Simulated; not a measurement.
**Co-slab (√3×√3) on hBN (√3×√3), started at antiparallel, shifted by (1/3,2/3) (the planes next to the gap being B/N below and Co above; layers strained to one cell; started ferromagnetic); relaxed from a spacing of 2.1 Å with the sideways registry held by symmetry, so it need not be a minimum against sliding**

Level of theory: PBE+D3(BJ) (plane waves to 420 eV, PAW). Spin–orbit coupling is left out. Its k-point mesh 9×9×1, Fermi–Dirac width 0.05 eV. A dipole correction is on.

The gap between facing atomic planes comes out as 3.31 Å and the step of the vacuum level across the stack (top less bottom) comes out as +0.78 eV. The in-plane strain of Co-slab against the same thin slab relaxed alone is +2.6 % and the interaction energy of the frozen layers is -25.3 meV/Å². The end of the far start of the same cell comes out as spacing 3.33 Å, energy 0.0 meV/Å² against this one. The interaction energy without the D3 term at this geometry is +4.4 meV/Å². The work functions of the lower and upper faces is 4.14 and 4.93 eV, the electron and hole barriers of hBN, by shifting the isolated sheet's edges rigidly with the potential inside it comes out as 2.91 and 1.77 eV and the work function of the free Co-slab face comes out as 4.91 eV. The electron barrier by the Schottky–Mott rule, from the layers frozen as in the stack is 3.81 eV.

```yaml
crystal:
  lattice:
    - [4.34540, 0.00000, 0.00000]
    - [-2.17270, 3.76323, 0.00000]
    - [0.00000, 0.00000, 27.08500]
  atoms:
    - { symbol: B, position: [0.33333, 0.33333, 0.32217] }
    - { symbol: B, position: [0.66667, 0.00000, 0.32217] }
    - { symbol: B, position: [0.00000, 0.66667, 0.32217] }
    - { symbol: N, position: [0.33333, 0.00000, 0.32184] }
    - { symbol: N, position: [0.66667, 0.66667, 0.32184] }
    - { symbol: N, position: [0.00000, 0.33333, 0.32184] }
    - { symbol: Co, position: [0.00000, 0.00000, 0.44450], spin: 1.7 }
    - { symbol: Co, position: [0.33333, 0.66667, 0.44450], spin: 1.7 }
    - { symbol: Co, position: [0.66667, 0.33333, 0.44450], spin: 1.7 }
    - { symbol: Co, position: [0.00000, 0.33333, 0.51545], spin: 1.7 }
    - { symbol: Co, position: [0.33333, 0.00000, 0.51545], spin: 1.7 }
    - { symbol: Co, position: [0.66667, 0.66667, 0.51545], spin: 1.7 }
    - { symbol: Co, position: [0.00000, 0.00000, 0.59071], spin: 1.7 }
    - { symbol: Co, position: [0.33333, 0.66667, 0.59071], spin: 1.7 }
    - { symbol: Co, position: [0.66667, 0.33333, 0.59071], spin: 1.7 }
    - { symbol: Co, position: [0.00000, 0.33333, 0.66189], spin: 1.7 }
    - { symbol: Co, position: [0.33333, 0.00000, 0.66189], spin: 1.7 }
    - { symbol: Co, position: [0.66667, 0.66667, 0.66189], spin: 1.7 }
```
